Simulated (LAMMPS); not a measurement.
Symmetric tilt boundaries about [1-10] in CdSe (zinc blende) at 0 K, each the lowest of many starting structures.

All values are model results, not measurements: classical force field (static), pair style sw, file CdTeZnSeHgS0.sw, run in LAMMPS.

```csv
rotation (°),energy,Σ,plane
38.9,0.949 J/m²,9,(114)
50.5,0.782 J/m²,11,(113)
55.9,1.03 J/m²,41,(338)
70.5,1.03 J/m²,3,(112)
93.4,0.706 J/m²,17,(334)
109,0.000 J/m²,3,(111)
121,0.559 J/m²,33,(554)
130,0.668 J/m²,11,(332)
```

Caution (rows 38.9; 93.4; 121; 130): the lowest energy was reached by under three starts, so a lower structure may have been missed.

Caution: in zinc blende a boundary also has a polarity, which the axes of the two grains fix.

Caution: the zero energy of the (111) twin is a limit of the Stillinger-Weber form, which sees only nearest neighbours, and these keep their ideal bonds in this twin. It doesn't show that a real twin costs nothing.
